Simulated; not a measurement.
Antifluorite Li₂Te, treated with r²SCAN-D4 (plane waves, PAW).

Settings: plane-wave cutoff 560 eV, 10×10×10 k mesh, Fermi–Dirac smearing 0.01 eV, scalar-relativistic PAW data made under PBE.

The cell is scaled about its equilibrium volume:

```csv
V (Å³/atom),P (GPa),direct gap at Γ (eV),smallest gap on the k mesh (eV)
21.379,1.92,4.147,2.849
21.834,1.21,4.054,2.878
22.289,0.58,3.964,2.905
22.744,0.00,3.877,2.929
23.198,-0.52,3.794,2.952
23.653,-0.99,3.714,2.973
24.108,-1.42,3.638,2.993
```

The fundamental gap (2.93 eV at the equilibrium volume, with added k points) lies elsewhere than Γ–Γ.

Spin–orbit coupling is not included; with these elements it can move the gap by several tenths of an eV or more.
